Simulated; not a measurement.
Surface energy of the (10-13) surface of hcp Zn in its 1x1 cell, outermost plane spacing 0.23 Å in the ideal cut, worked from total energies, which count from the potentials' own zero.

Method: LDA, at the PBE geometry (plane waves to 420 eV, PAW).

Set-up: 16 atoms, 9.7 Å thick at the start (thin: the PBE relaxation shifted atoms right through to the middle, which no longer has the bulk's hcp arrangement, so the surface energy is this slab's own and not that of a thick crystal); mesh 14x5x1; 0.1 eV smearing; dipole correction on; single point; on the structure that PBE left under its start's symmetry; no spin, no spin-orbit, no U.

```csv
quantity,value
"slab, Zn16",-51936.8566 eV
"bulk cell, Zn2, on the slab's in-plane mesh",-6492.4137 eV
area of one face,22.504 Å²
```

Question: What surface energy follows, as the mean over the slab's two faces?

Answer: the slab holds N = 8 bulk cells, so E(slab) − N·E(bulk) = 2.453 eV. Divided by 2A = 45.01 Å² this is 54.5 meV/Å², and with 1 eV/Å² = 16.02 J/m², γ = 0.87 J/m².
